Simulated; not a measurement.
H interstitial started at a bond centre in rock-salt LiF: one set of geometries, relaxed with PBE, evaluated (PAW, plane waves to 420 eV, 500 eV under r2SCAN) with PBE, r2SCAN.

Details: 64-site cell; 2×2×2 shifted k-points; start: bond centre of Li and F, 2.03 Å; relaxed to the tetrahedral interstitial site at charges 0 and −1, and to midway between two F (1.15 Å from each) at +1; charged states image-corrected; not converged in cell size; flagged in the runs: a doubtful potential alignment.

```tsv
quantity	PBE	r2SCAN
host gap (eV)	8.83	9.79
ε(+1/0) above the VBM (eV), not thermodynamic with either functional	5.81	6.19
ε(0/−1) above the VBM (eV), not thermodynamic with either functional	4.85	5.38
neutral formation energy against H2 molecule in a box (eV)	3.62	3.57
largest moment on one atom at charge 0 (μB)	0.54	0.58
```

PBE narrows the gap by 0.96 eV against r2SCAN, the highest level run, and puts the levels 0.46 eV lower above the valence-band maximum on average.

The program is a code for electronic structure.
